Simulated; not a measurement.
CsCl-type TiCo was calculated with PBEsol (plane waves, PAW).

Numerical settings: plane-wave cutoff 520 eV, 22×22×22 k mesh, Fermi–Dirac smearing 0.032 eV (set by the program), no spin polarisation, scalar-relativistic PAW data made under PBE.

Computed at the level's own relaxed cell.

Hill averages of the elastic tensor: K = 195.9 GPa, G = 46.6 GPa. Volume 12.616 Å³/atom, mean atomic mass 53.400 u.

### Question
Work out the density, the sound velocities of a polycrystal and the elastic Debye temperature at this level.

### Answer
ρ = 1.66054 × 53.400/12.616 = 7.029 g/cm³. v_l = √[(K + 4G/3)/ρ] = 6.059 km/s and v_t = √(G/ρ) = 2.575 km/s. The mean follows from 3/v_m³ = 1/v_l³ + 2/v_t³: v_m = 2.911 km/s. Θ_D = (ħ/k_B) v_m (6π²/V)^(1/3) = 76.38 K Å s/km × 2.911 × 1.6743 Å⁻¹ = 372 K, counting all atoms of the cell.

The program is a quantum-chemistry and plane-wave code.
